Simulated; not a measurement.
Levels about the gap of amorphous indium oxide (In40O60) (100 atoms in a cell of 1419 Å³, 6.50 g/cm³; zone centre alone, so wide bands show as single levels with stretches between that a denser mesh fills), at the geometry that PBE relaxed, where it gives 0.1 GPa on a denser mesh. The participation number counts the atoms over which a state spreads; weights are charges in smoothed Voronoi cells. The levels come from a single point, so bond lengths are those of that geometry. Method of the levels: PBE, scalar-relativistic without spin-orbit coupling. Sampling: the zone centre alone; Fermi-Dirac width 0.02 eV; no spin polarisation. At PBE the levels at the filled edge of the gap are localised (band-tail or defect states), and the nearest spread-out levels lie 0.6 eV apart at the zone centre. This spacing is a value of this cell and of the zone centre alone.

A CHGNet melt-quench gave the starting glass, which DFT then relaxed. O atoms were pushed apart under 1.9 Å during the dynamics, to hinder bonds among them. The hot cell started wider than the set density and was brought back towards it in steps. It is the lowest in DFT energy of 4 quenches. It is a model cell: composition and starting density were chosen by hand, and all elements were melted together. No dispersion term was used. Its density started from a set value of 6.18 and ended at 6.50 g/cm³. The quench (nominally 180 K/ps over its main leg) was far faster than any real one, so the model tends to hold more defects than a real film. A cell of this size samples the disorder only roughly. Volume and shape were free in the relaxation.

```tsv
E - E(highest filled), eV	filling	participation number	largest on	weight O	weight In
-0.35	filled	21.4	O, 3 neighbours	0.94	0.06
-0.27	filled	22.8	O, 2 neighbours	0.94	0.06
-0.22	filled	14.6	O, 2 neighbours	0.94	0.06
-0.17	filled	12.3	O, 3 neighbours	0.94	0.06
-0.11	filled	15.0	O, 4 neighbours	0.94	0.06
-0.07	filled	11.9	O, 3 neighbours	0.94	0.06
0.00	filled	3.2	O, 3 neighbours	0.95	0.05
0.33	empty	94.1	O, 3 neighbours	0.57	0.43
2.73	empty	57.5	In, 5 neighbours	0.63	0.37
2.84	empty	70.8	In, 5 neighbours	0.63	0.37
2.93	empty	62.2	In, 5 neighbours	0.64	0.36
3.01	empty	64.1	In, 5 neighbours	0.62	0.38
3.02	empty	68.3	In, 6 neighbours	0.63	0.37
3.15	empty	70.1	In, 5 neighbours	0.63	0.37
```

Most localised among these is the filled level at +0.00 eV, on a O atom, which has 3 neighbours (In 2.10 Å, In 2.14 Å, In 2.15 Å).
